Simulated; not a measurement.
A computed series for PtS2: pressure series

The parent structure is PtS2 in the CdI2 type structure (space group P-3m1, No. 164; a = 3.560 Å, c = 4.384 Å, as relaxed at the level below). This level draws the layers far too close together: the relaxation started from c = 5.04 Å, which is near the measured value. The volumes and the stiffness below belong to this contracted structure, not to PtS2 with its real, wider van der Waals gap.

Cell and atoms are relaxed at each pressure.

Method: PBEsol-D3(BJ) (PAW, no SOC).

```
P (GPa)  V (Å³/atom)
-------  -----------
-2.00         16.556
-1.00         16.267
0.31          15.975
0.71          15.896
1.50          15.750
3.00          15.509
5.00          15.229
7.50          14.928
10.00         14.667
```

Fit a third-order Birch–Murnaghan equation of state.

Least squares on P(V) = (3B₀/2)[(V₀/V)^(7/3) − (V₀/V)^(5/3)]·[1 + (3/4)(B₀′ − 4)((V₀/V)^(2/3) − 1)] gives V₀ = 16.04 Å³/atom, B₀ = 75 GPa and B₀′ = 9.1.

Load acts through the strain it causes; cell and atoms are relaxed under it. Stability against distortions was not tested. No other phases were tried under pressure. The final runs are not spin-polarised.
